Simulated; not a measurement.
Output of an unnamed-code run (abridged):

```
WARN the atoms were moved onto the symmetric positions of the space group found under crystal.symmetry.tolerance 1.0e-5 (fractional …
WARN dft: RAYON_NUM_THREADS=1 ignored (pool sized by the plan → 1); use --threads N
Pseudopotentials: kind: paw
Pseudopotential: Li, paw, valence charge 3
Pseudopotential: Ni, paw, valence charge 18
Pseudopotential: O, paw, valence charge 6
Crystal: 5 atoms, lattice volume = 41.873 Å³
Basis set: ecut = 420 eV, 833 PW (Γ)
Bands: 24, of which v1, the nominal top of the filled ones, is band 18 counted from 1 (17 counted from 0)
Symmetry: 6 space group operations
Space group: P3m1 (ITA 156), of the structure as read, at distance tolerance 3.5e-5 Å
Magnetic group: BNS 156.49 (UNI 1279), of the structure as read, at distance tolerance 3.5e-5 Å
k-points: 50 of 405 (time reversal used)
PAW frozen core: Ni, regenerated for the run's functional, and the local potential with it
PAW frozen core: O, regenerated for the run's functional, and the local potential with it
Initial density: superposition of atomic densities (chi_scale 0.1, normalization cell, long waves kept (reshape's long-wave potential 0.06 eV rms))
Starting moments: Σ|m| = 2 μB on 1 of 5 sites
Initial wavefunctions: pseudopotential atomic-orbital guess
Eigensolver: davidson
Functional: x = slater, c = lda
SCF iter   1: F=—  HF=-7289.432474 eV  |F-HF|=—  |Δ(HF+E_count)|=         —  Δρ=1.62e-1 (↑7.28e-2 ↓1.62e-1)  dr2=1.33e1  dr2_m=1.03e0  M=1.979 μB ∫|m|=1.981 μB  β_m=0.30  ethr=3.10e-3  ⟨swp⟩=5.0  Hψ=9508  notcnv=0
Mixer restart at iter 1: flushing history
all-band conjugate gradients solve this SCF's bands
preconditioner: auto → Resta (q_TF=auto, 2.660 Å⁻¹)
spin=Collinear: Resta preconditioning applied to the charge; magnetization (m = ρ↑ − ρ↓) channel mixes plain (no charge-response kernel on spin).
SCF iter   2: F=—  HF=-7288.970779 eV  |F-HF|=—  |Δ(HF+E_count)|=   4.62e-1  Δρ=4.88e-2 (↑2.28e-2 ↓4.88e-2)  dr2=7.77e-1  dr2_m=2.24e-1  M=2.000 μB ∫|m|=2.015 μB  β_m=0.33  ethr=3.10e-3  ⟨swp⟩=3.1  Hψ=5906  notcnv=0  defer=124
SCF iter   3: F=—  HF=-7288.906861 eV  |F-HF|=—  |Δ(HF+E_count)|=   6.39e-2  Δρ=3.34e-2 (↑1.53e-2 ↓3.34e-2)  dr2=4.13e-1  dr2_m=9.91e-2  M=2.000 μB ∫|m|=2.022 μB  β_m=0.54  ethr=2.16e-3  ⟨swp⟩=1.6  Hψ=3397  notcnv=0  defer=149
SCF iter   4: F=—  HF=-7288.958402 eV  |F-HF|=—  |Δ(HF+E_count)|=   5.15e-2  Δρ=4.83e-3 (↑4.83e-3 ↓3.86e-3)  dr2=1.42e-2  dr2_m=2.31e-3  M=2.000 μB ∫|m|=2.044 μB  β_m=0.77  ethr=1.15e-3  ⟨swp⟩=2.1  Hψ=3926  notcnv=0  defer=158
SCF iter   5: F=—  HF=-7288.963684 eV  |F-HF|=—  |Δ(HF+E_count)|=         —  Δρ=2.53e-3 (↑1.93e-3 ↓2.53e-3)  dr2=4.40e-3  dr2_m=6.83e-5  M=2.000 μB ∫|m|=2.052 μB  β_m=0.77  ethr=3.95e-5  ⟨swp⟩=2.0  Hψ=4233  notcnv=0  defer=160
Mixer restart at iter 5: flushing history
SCF iter   6: F=—  HF=-7288.964761 eV  |F-HF|=—  |Δ(HF+E_count)|=   1.08e-3  Δρ=3.08e-3 (↑1.89e-3 ↓3.08e-3)  dr2=6.25e-3  dr2_m=2.73e-4  M=2.000 μB ∫|m|=2.052 μB  β_m=0.57  ethr=1.22e-5  ⟨swp⟩=2.1  Hψ=4659  notcnv=0  defer=160
SCF iter   7: F=—  HF=-7288.962901 eV  |F-HF|=—  |Δ(HF+E_count)|=   1.86e-3  Δρ=4.81e-4 (↑4.81e-4 ↓4.56e-4)  dr2=3.14e-4  dr2_m=1.64e-5  M=2.000 μB ∫|m|=2.053 μB  β_m=0.69  ethr=1.22e-5  ⟨swp⟩=2.0  Hψ=4539  notcnv=0  defer=160
SCF iter   8: F=—  HF=-7288.962939 eV  |F-HF|=—  |Δ(HF+E_count)|=   3.81e-5  Δρ=2.18e-4 (↑1.69e-4 ↓2.18e-4)  dr2=7.45e-5  dr2_m=2.09e-6  M=2.000 μB ∫|m|=2.053 μB  β_m=0.78  ethr=8.72e-7  ⟨swp⟩=1.8  Hψ=2874  notcnv=0  defer=160
SCF iter   9: F=—  HF=-7288.962948 eV  |F-HF|=—  |Δ(HF+E_count)|=   9.38e-6  Δρ=1.22e-4 (↑3.33e-5 ↓1.22e-4)  dr2=5.65e-6  dr2_m=1.50e-6  M=2.000 μB ∫|m|=2.053 μB  β_m=0.89  ethr=2.07e-7  ⟨swp⟩=2.0  Hψ=2846  notcnv=0  defer=160
SCF iter  10: F=—  HF=-7288.962950 eV  |F-HF|=—  |Δ(HF+E_count)|=   1.47e-6  Δρ=4.55e-5 (↑3.53e-5 ↓4.55e-5)  dr2=1.70e-6  dr2_m=3.31e-8  M=2.000 μB ∫|m|=2.053 μB  β_m=0.86  ethr=1.57e-8  ⟨swp⟩=1.5  Hψ=2855  notcnv=0  defer=160
SCF iter  11: F=—  HF=-7288.962949 eV  |F-HF|=—  |Δ(HF+E_count)|=   4.96e-7  Δρ=2.02e-5 (↑4.96e-6 ↓2.02e-5)  dr2=1.65e-7  dr2_m=2.90e-8  M=2.000 μB ∫|m|=2.053 μB  β_m=0.93  ethr=4.73e-9  ⟨swp⟩=2.2  Hψ=3616  notcnv=0  defer=160
SCF iter  12: F=—  HF=-7288.962949 eV  |F-HF|=—  |Δ(HF+E_count)|=   3.39e-8  Δρ=6.55e-6 (↑2.90e-6 ↓6.55e-6)  dr2=2.40e-8  dr2_m=2.40e-9  M=2.000 μB ∫|m|=2.053 μB  β_m=0.91  ethr=4.57e-10  ⟨swp⟩=2.4  Hψ=3322  notcnv=0  defer=160
SCF iter  13: F=-7288.962949 eV  HF=-7288.962949 eV  |F-HF|=4.31e-10  |Δ(HF+E_count)|=  4.40e-10  Δρ=9.38e-7 (↑5.16e-7 ↓9.38e-7)  dr2=6.59e-10  dr2_m=3.68e-11  M=2.000 μB ∫|m|=2.053 μB  ethr=6.67e-11  ⟨swp⟩=7.0  Hψ=9505  notcnv=0
SCF 1 converged in 13 iterations: F = -7288.962949 eV  dr2 = 6.59e-10
SCF converged after 13 iterations
Magnetization: 2.0000 μB (19.0000 up, 17.0000 down)
Absolute magnetization: 2.0529 μB (∫|ρ↑−ρ↓|, with the PAW one-centre terms)
Spin contamination: 0.0031 ħ² per cell (⟨S²⟩ above its minimum at these occupations)
Per-site moments (μB) at R_I (Å): [(0.007312003772935439, 0.7895972204651309), (0.006758777329872123, 0.7826122492307469), (1.492611535393203, 0.8838837038742625), (0.2184728079234129, 0.7895972204651309), (0.2107620791388016, 0.7826122492307469)]
Free energy (F): -7288.962949 eV
Harris-Foulkes:  -7288.962949 eV  (|F-HF|=4.31e-10)
Internal energy: -7288.962949 eV  (E = F + TS)
E sigma→0 (E₀):  -7288.962949 eV
Fermi energy:    8.793348 eV
--- Per-component energies (eV) ---
  E_band       = -578.209314
  E_kinetic    = 672.648936
  E_local      = -5637.180429  (includes V_loc(G=0)·N_el)
  E_nonlocal   = 679.988429
  E_hartree    = 2327.917340
  E_xc         = -250.063541
  E_vxc        = -322.666713  (∫ρ·V_xc dr)
  E_paw        = -1897.492811  (= ΣΔE_a)
  E_vpaw       = -626.840320  (= ΣTr[D̂ρ^β])
  E_aug_tail   = 0.005177  (compensation charges beyond the density's cutoff)
  E_ewald      = -3185.414014
  E_core_change = 0.627963  (= ΣΔE_core)
  E_smearing   = -0.000000  (= −TS)
  E_closure    = 0.000000  (closes the sum)
  Σ components = -7288.962949   (vs F -7288.962949, Δ=0.00e0)
--- Forces (eV/Å), atoms counted from 1 ---
  atom   1  Li    -0.00000000    -0.00000000    -0.54861687
  atom   2  Li     0.00000000     0.00000000     0.35710139
  atom   3  Ni     0.00000000     0.00000000     0.13688986
  atom   4  O      0.00000000    -0.00000000    -0.20008093
  atom   5  O      0.00000000     0.00000000     0.25471745
  max |Σ_I F_I| component: 1.09e-5 eV/Å
--- Stress (GPa, compression-positive) ---
       -9.248414       0.000000      -0.000000
        0.000000      -9.248414      -0.000000
       -0.000000      -0.000000     -10.593518
  P = ⅓ Tr σ = -9.6968 GPa (-96.968 kbar)
  The stress holds the Pulay correction. Without it, at fixed plane waves, as pw.x and ABINIT print it: P = -10.5177 GPa
--- Band table (eV; the first three rows and the last of 100) ---
  k-point 0 ↑: bands = ["-94.6600", "-55.4627", "-55.4627", "-55.4559", "-35.0349", "-34.8042", "-9.8361", "-8.9777", "2.2072", "3.9372", "3.9372", "6.1432", "6.1432", "6.3431", "6.4801", "6.4801", "6.8894", "8.1003", "8.1003", "11.2123", "15.2397", [...]
  k-point 1 ↑: bands = ["-94.6600", "-55.4627", "-55.4627", "-55.4559", "-35.0346", "-34.8046", "-9.8179", "-9.0106", "2.4671", "3.9606", "3.9606", "5.8231", "6.0692", "6.0692", "6.4819", "6.4819", "6.9778", "8.1608", "8.1608", "11.6486", "14.8231", [...]
  k-point 2 ↑: bands = ["-94.6600", "-55.4627", "-55.4627", "-55.4559", "-35.0339", "-34.8052", "-9.7855", "-9.0667", "3.0717", "4.0000", "4.0000", "4.9251", "5.9559", "5.9559", "6.4811", "6.4811", "7.0389", "8.2526", "8.2526", "12.5678", "13.9618", [...]
  k-point 49 ↓: bands = ["-92.8315", "-53.7050", "-53.6931", "-53.6931", "-34.8963", "-34.8645", "-8.6827", "-8.5925", "3.2793", "3.8007", "3.8323", "3.9890", "5.1343", "5.1753", "7.9096", "8.1636", "8.1701", "9.6880", "9.6974", "14.9078", [...]
```

The structure:

```xyz
5
Lattice="3.1055 0.0000 0.0000 -1.5527 2.6894 0.0000 0.0000 0.0000 5.0136" Properties=species:S:1:pos:R:3 pbc="T T T"
Li     0.0000     1.7929     4.3505
Li     1.5527     0.8965     0.7131
Ni     0.0000     0.0000     2.5068
O      1.5527     0.8965     3.6801
O      0.0000     1.7929     1.3335
```
Moments meant for the start (each program seeds them in its own way; μB, in the order of the atoms Li Li Ni O O): 0.0 0.0 2.0 0.0 0.0.

Problem. What input produced this log?

Solution. Other spellings and defaults could give the same log, and not every line can be read from it. The input that was run (DFT, LDA (PW92), plane waves, default PAW files made with PBE):

Unnamed-code input:
```yaml
# Li2NiO2
crystal:
  lattice:
    - [3.10547000, 0.00000000, 0.00000000]
    - [-1.55273500, 2.68941600, 0.00000000]
    - [0.00000000, 0.00000000, 5.01362300]
  atoms:
    - { symbol: Li, position: [0.33333300, 0.66666700, 0.86774300] }
    - { symbol: Li, position: [0.66666700, 0.33333300, 0.14223000] }
    - { symbol: Ni, position: [0.00000000, 0.00000000, 0.50000000], spin: 2.0 }
    - { symbol: O, position: [0.66666700, 0.33333300, 0.73403000] }
    - { symbol: O, position: [0.33333300, 0.66666700, 0.26597000] }
basis:
  ecutwfc: 420.0
kpoints:
  mp_grid: { grid: [9, 9, 5] }
hamiltonian:
  xc: lda
  pseudopotentials: { kind: paw }
magnetization:
  spin_polarized: true
scf:
  occupations: { method: fermi_dirac, width: 0.02 }
output:
  forces: true
  eigenvalues: true
  stress: true
```

The starting cell comes from a database of computed structures (which also holds hypothetical and non-ambient phases and stackings), without a prior relaxation at this level. Its lattice was rescaled by up to half a per cent. One atom was moved a little off its site on purpose. With one magnetic atom in the cell only a parallel order is possible. With a pressure of about -10 GPa the cell is away from its equilibrium volume at this level. The unnamed code's pressure includes its estimate of the finite-basis (Pulay) stress. Without the estimate this run gives -10.52 GPa.

The unnamed code is a first-principles code.
